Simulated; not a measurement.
Starting structure for a constructed model of the (0001) surface of hcp Mg, a layer of Zr in place of the second plane (bottom of the slab: a bare face, its two planes held).

```
CELL_PARAMETERS angstrom
      3.19902     0.00000     0.00000
     -1.59951     2.77043     0.00000
      0.00000     0.00000    29.50000
ATOMIC_POSITIONS crystal
  Mg 0.66667 0.33333 0.27363
  Mg 0.33333 0.66667 0.36141
  Mg 0.66667 0.33333 0.44919
  Mg 0.33333 0.66667 0.53698
  Zr 0.66667 0.33333 0.63167
  Mg 0.33333 0.66667 0.72637
```

Level of theory: PBE (plane waves to 420 eV, PAW).

Model: 6-atom slab, 13.4 Å thick at the start, 13x13x1 mesh, Fermi-Dirac 0.1 eV, dipole correction, 2 atoms held, the rest relaxed; symmetry of the start imposed; no spin, no spin-orbit, no U. Held atoms (counted from 1): 1, 2.

Which atoms move most when this structure relaxes, how far, and what energy is gained?

the energy falls by 0.053 eV. It is one candidate, not shown to be the stable structure of the face. Moves over a fifth of the largest (Å, atoms counted from 1):

```
atom    Δx    Δy     Δz
----  ----  ----  -----
Mg6   0.00  0.00  -0.28
Zr5   0.00  0.00  -0.11
```

Path of the relaxation:

| step | E − E_final (eV) | largest force component (eV/Å) |
|---|---|---|
| 1 | 0.053 | 0.323 |
| 2 | 0.004 | 0.124 |
| 3 | 0.000 | 0.026 |
| 4 | 0.000 | 0.002 |
